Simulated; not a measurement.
Base system: ZnGeP₂ in the chalcopyrite structure (space group I-42d, No. 122).

```yaml
crystal:
  lattice:
    - [-2.74995, 2.74995, 5.42220]
    - [2.74995, -2.74995, 5.42220]
    - [2.74995, 2.74995, -5.42220]
  atoms:
    - { symbol: Zn, position: [0.75000, 0.25000, 0.50000] }
    - { symbol: Zn, position: [0.00000, 0.00000, 0.00000] }
    - { symbol: Ge, position: [0.25000, 0.75000, 0.50000] }
    - { symbol: Ge, position: [0.50000, 0.50000, 0.00000] }
    - { symbol: P, position: [0.12838, 0.12500, 0.50338] }
    - { symbol: P, position: [0.62162, 0.62500, 0.49662] }
    - { symbol: P, position: [0.37500, 0.87162, 0.99662] }
    - { symbol: P, position: [0.87500, 0.37838, 0.00338] }
```

Calculations: plane-wave PAW DFT at the PBE level (unnamed code 420 eV), no spin-orbit coupling.

Carriers are added at fixed cell with a uniform background; the Fermi–Dirac width is that of 300 K.

One change was made to it. Results:

The Fermi level relative to the doped band's edge (positive inside the band; to 0.05 eV) amounts to +0.50 eV; the gap between the host's bands grows by 0.013 eV (1.14 eV → 1.16 eV); the gap character stays indirect, Γ → X.

### Question
What was done to the base?
A. electrons 7.0×10^21 cm⁻³
B. holes 3.0×10^21 cm⁻³
C. electrons 3.0×10^21 cm⁻³

### Answer
B, holes 3.0×10^21 cm⁻³. For comparison, the gap between the host's bands in the other runs: electrons 3.0×10^21 cm⁻³ gives 1.07 eV; electrons 7.0×10^21 cm⁻³ gives 0.97 eV.

Charged cell with a jellium background: band edges are those of the host's band count, energies are not comparable with the neutral cell, and many-body gap narrowing is missing. Stability against distortions was not tested.
